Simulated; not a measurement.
Band gap of LaZnNO (model structure, started from the LaZnOP type, P4/nmm, No. 129, 8 atoms in the cell) at several levels of theory

No measured value is used here.

```tsv
level (code)	value (eV)	cell (Å³/atom)
LDA	1.83	13.79
PBE	1.51	14.94
PBE+SOC	1.75 (indirect)	14.23
PBEsol	1.70	14.23
PBEsol+SOC	1.70 (indirect)	14.23
r²SCAN	2.03	14.63
r²SCAN+SOC	2.16 (indirect)	14.23
HSE06	2.87	14.23
```

Computed values are for a static lattice. Spin–orbit coupling is included only where a level's name says +SOC; with heavier elements it mostly lowers gaps and can invert bands.  Values are at the level's own relaxed cell; PBE+SOC at the PBEsol cell; PBEsol+SOC at the PBEsol cell; r²SCAN+SOC at the PBEsol cell; HSE06 at the PBEsol cell. Cutoffs and k meshes differ between the levels. The program's density-functional and Hartree–Fock values are scalar-relativistic unless marked +SOC, with PAW data made under PBE.

A model structure was made by putting elements into a prototype or built by hand; it is no filed structure, need not be a known phase, and can be a saddle point held by its symmetry.

The program is a quantum-chemistry and plane-wave code.
